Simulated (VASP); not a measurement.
## ZnS: transverse stress against strain

ZnS (zinc blende, F-43m, 19.492 Å³/atom and stress up to 0.27 GPa in the relaxed cell, cube axes along x, y and z) under an equal strain ε along x and y, with z held. r2SCAN in VASP (plane waves, PAW), 480 eV, 10×10×10 Γ-centred mesh, Gaussian smearing 0.05 eV; ions are relaxed, or left where forces stay under 0.02 eV/Å, within the symmetry of each cell. Stress is positive for a compressed cell.

Here s stands for strain and y for stress zz.

| strain (%) | stress zz (GPa) |
|---|---|
| -3.00 | ? |
| -1.50 | 2.45 |
| -1.00 | 1.67 |
| -0.50 | 0.94 |
| 0.00 | 0.27 |
| 0.50 | -0.37 |
| 1.00 | -0.97 |
| 1.50 | -1.54 |

Task: Using a straight line, estimate the missing y at s = -3.00 from the other rows, showing the fit.

Result: Means: s 0, y 0.350. About the means, the sum of products is -9.2800 and the sum of squares of s is 7.0000; the slope is their ratio. Least squares gives y = 0.350 - 1.3257·s. Residuals (row less fit): 0.111, -0.006, -0.073, -0.080, -0.057, 0.006, 0.099; standard error 0.086 (degrees of freedom: 5). The slope gives the elastic constant 2C12 = 133 ± 3 GPa (± standard error of the fit, which holds the terms cut off). At the withheld row, y = 0.350 - 1.3257 × (-3.0) = 4.327 GPa. The calculation gives 4.93 GPa, 0.603 GPa above the prediction (9.3 % of the range of y in the table). The row lies outside the fitted rows, so this is an extrapolation. From the scatter of the fitted rows alone, a prediction at this place has a standard error of 0.134 GPa, so the miss is 4.5 times that.

Rows are the converged runs of the series near zero and its far end, less any whose ions stayed unrelaxed beside relaxed ones; series whose fitted rows scatter by over a few per cent of the range, as at a crossing or softening among them, aren't shown in this form. Most that stay on the fit to the last digits aren't either.
